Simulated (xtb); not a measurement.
xtb 6.7.1, GFN2-xTB: Rh(acac)(hfac)2, 43 atoms. The geometry is a generated start, not checked to be a minimum at this level.

```
Property                  Result
-----------------  -------------
run flags                 --grad
method                  GFN2-xTB
--acc                1 (default)
--etemp (K)        300 (default)
basis functions              151
valence electrons            198
```

Charge 0 and multiplicity 1 are set for this test and not shown to be the ground state.

One run each on 1 thread. Values of broydamp tried: 0.02, 0.05, 0.1, 0.2, 0.4 (default), 0.6, 0.8, 1.

Question: Which value of broydamp needs the fewest SCC iterations, and what happens away from it?

Answer: Fewest SCC iterations, within one of each other: 0.2 with 13, 0.4 (default) with 12. The count rises to 20 at 0.02. All converge to one solution.

```csv
broydamp,SCC iterations,end
0.02,20,same solution
0.05,18,same solution
0.1,15,same solution
0.2,13,same solution
0.4 (default),12,same solution
0.6,15,same solution
0.8,16,same solution
1,17,same solution
```
